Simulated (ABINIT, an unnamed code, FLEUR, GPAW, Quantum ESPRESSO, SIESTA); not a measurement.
# Code comparison for CoGa (P1, 2 atoms in the cell)

Self-consistent single point, at a second geometry (lattice scaled by 0.98). First geometry:

```yaml
crystal:
  lattice:
    - [2.88000, 0.00000, 0.00000]
    - [0.00000, 2.88000, 0.00000]
    - [0.00000, 0.00000, 2.88000]
  atoms:
    - { symbol: Ga, position: [0.49682, 0.53231, 0.48832] }
    - { symbol: Co, position: [0.00318, 0.96769, 0.01168] }
```

Shared settings, as the unnamed code writes them: kpoints.mp_grid.grid = 9 9 9; scf.occupations.method = gaussian; scf.occupations.width = 0.0073 Ry. Potentials and cutoffs stand in the table.

| code | model | ΔF from the first geometry (meV/atom) | pressure (GPa) | largest force (eV/Å) | cutoff |
|---|---|---|---|---|---|
| FLEUR | PBE, all-electron FLAPW (FLEUR), scalar-relativistic valence | – | – | 1.596 | Kmax 3.9 1/bohr |
| unnamed code | PBE, PAW files | 42.4 | 16.41 | 1.601 | default |
| Quantum ESPRESSO | PBE, PSlibrary PAW (PBE) pseudopotentials | 44.7 | 16.69 | 1.636 | 70 Ry |
| SIESTA | GGA PBE, numerical atomic orbitals DZP, PseudoDojo PBE standard norm-conserving potentials (rewritten from UPF to PSML) | 46.4 | 17.61 | 1.705 | grid 350 Ry |
| ABINIT | PBE, norm-conserving pseudopotentials (PseudoDojo nc-sr-05 PBE standard) | 44.0 | 16.92 | 1.612 | 48 Ha |
| GPAW | PBE, GPAW PAW datasets PBE (gpaw-data 1.0.1) | 53.4 | 19.40 | 1.676 | 800 eV |

For Quantum ESPRESSO (by 0.4 GPa) the energy change implies a higher mean pressure, against the two pressures, than for the other programs: a sign of finite-basis (Pulay) stress.

Size of the force on each atom (eV/Å): Sizes of forces hide their directions.

```json
[
 {"code": "FLEUR", "Ga1": "1.596", "Co2": "1.593"},
 {"code": "unnamed code", "Ga1": "1.601", "Co2": "1.601"},
 {"code": "Quantum ESPRESSO", "Ga1": "1.636", "Co2": "1.636"},
 {"code": "SIESTA", "Ga1": "1.705", "Co2": "1.704"},
 {"code": "ABINIT", "Ga1": "1.612", "Co2": "1.612"},
 {"code": "GPAW", "Ga1": "1.676", "Co2": "1.675"}
]
```

A dash marks a value that a program does not give, or that is left out as unsure.

On the unnamed code's run: spin polarisation is off.

The spread over the programs that give each value: ΔF from the first geometry within 11.0 meV/atom; pressure within 2.99 GPa; largest force within 0.109 eV/Å.

SIESTA uses small atom-centred bases, whose incompleteness enters pressures, forces and empty levels differently from a plane-wave cutoff. FLEUR treats all electrons, but the usual bases taken here (sphere radii, linearisation, local orbitals, empty states) were not tested for convergence, so the values are no reference for the others. The unnamed code's pressure is given at a fixed set of plane waves, as the other plane-wave codes print theirs; with its correction for the finite basis it is 16.55 GPa. In the pressure, GPAW (by 2.60) lies more than 1 GPa from the median of the plane-wave programs. In the force vectors, SIESTA (by 0.084) lies more than 0.08 eV/Å from the median of the plane-wave programs.

The starting cell has typed, rounded lattice constants, without a prior relaxation at this level. Its atoms were displaced at random from the sites of space group no. 221. For this run, on top of that: lattice scaled by 0.98.

Left out of this page: CP2K (unsound by tests on forces, stress, charge or solver warnings); Elk (not drawn, or without a comparable value).

Keys are those of the unnamed code.
